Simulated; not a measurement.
AlP, point defects

The reference is a 16-atom supercell of AlP in the zinc blende structure (space group F-43m, No. 216; a = 5.5078 Å) at its relaxed geometry.

One neutral defect a cell, atoms relaxed at fixed cell.

The values are results of PBE (plane waves to 420 eV, PAW, spin-orbit coupling left out), not measurements.

```tsv
change	pressure	largest displacement of a host atom from its site in the perfect cell
perfect supercell	0.0 GPa	–
Co on a P site (arrangement A)	-0.2 GPa	0.02 Å
N on a P site (arrangement A)	-5.8 GPa	0.26 Å
N on a P site (arrangement B)	-5.8 GPa	0.26 Å
Co on a P site (arrangement B)	-0.2 GPa	0.02 Å
```

The magnetic state is the one reached from the starting moments; the real material's order can differ, and small cells can't hold many antiferromagnetic ones. In so small a cell the defect repeats every few ångströms: this is an ordered compound, not a dilute defect. Starting moments died away, wholly or in part, for Co on a P site and N on a P site; another magnetic solution may exist.

The program is an electronic-structure code.
